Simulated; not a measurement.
## Alloy series in Li

The reference is Li in the bcc (W type) structure (space group Im-3m, No. 229; a = 3.435 Å).

The other end (x = 1) is Na in the bcc (W type) structure (space group Im-3m, No. 229): 36.25 Å³/atom, gap zero.

Na replaces a fraction x of Li; each row is one arrangement (x, atoms in the cell, starting space group or random), fully relaxed.

Computed with PBEsol/PAW, scalar-relativistic without spin-orbit coupling, earlier PAW set.

Notes on the quantities. mixing energy: to 0.01 eV only: unlike meshes or grids.

| case | mixing energy | density | shortest interatomic distance |
|---|---|---|---|
| base | – | 0.57 g/cm³ | 297.4 pm |
| x(Na) = 0.25, 4 atoms, Cmmm | +0.02 eV/atom | 0.75 g/cm³ | 299.4 pm |
| x(Na) = 0.25, 4 atoms, P2/m | +0.02 eV/atom | 0.75 g/cm³ | 297.7 pm |
| x(Na) = 0.333, 3 atoms, I4/mmm | +0.03 eV/atom | 0.80 g/cm³ | 303.7 pm |
| x(Na) = 0.5, 4 atoms, P2_1/m | +0.05 eV/atom | 0.88 g/cm³ | 313.9 pm |
| x(Na) = 0.75, 4 atoms, Immm | +0.03 eV/atom | 0.98 g/cm³ | 334.8 pm |
| x(Na) = 0.75, 4 atoms, R-3m | +0.03 eV/atom | 0.98 g/cm³ | 346.8 pm |

These are small ordered cells, not random alloys; other orderings at the same x differ. Stability against distortions was not tested. Under x(Na) = 0.25, 4 atoms, Cmmm, x(Na) = 0.25, 4 atoms, P2/m and x(Na) = 0.333, 3 atoms, I4/mmm the cell changed shape so far that it is another structure.
